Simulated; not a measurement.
Defect migration in 4H silicon carbide: interstitial C, charge state +2. The step: a concerted move, in which C travels most; the atom moves 1.00 Å along (0.32, 0.00, 0.00) of the unit cell; the moving atom starts with neighbours C at 1.26; 2 Si at 1.87 Å and ends with C at 1.26; 2 Si at 1.87 Å. A PBE band (plane-wave PAW, the Γ point alone, 72 host sites, 32 SCF runs with any check of the saddle's order, static, no finite-size correction) gives a forward barrier of 0.29 eV. The saddle point's order was not checked, and it lies on a symmetry element of the cell, where a band can be held. The charge state is imposed; whether it is stable for some Fermi level was not computed. Sites that were not tried may lie lower.

Single points at the band's start and saddle point can refine it. Rough cost of one point, in units of the band's mean SCF on the same machine:

| Level | Cost of one point |
|---|---|
| PBE, a 2×2×2 k-point mesh shifted by half a step along c | about 6 |
| r2SCAN at 500 eV, the Γ point alone | about 4 |

Question: Which of these move the barrier by more than 0.1 eV, and how far does each move it?

Answer: Not one does. PBE, a 2×2×2 k-point mesh shifted by half a step along c: -0.07 eV; r2SCAN at 500 eV, the Γ point alone: +0.05 eV. Each functional is compared with PBE at the same k-points.

The program is a first-principles code.
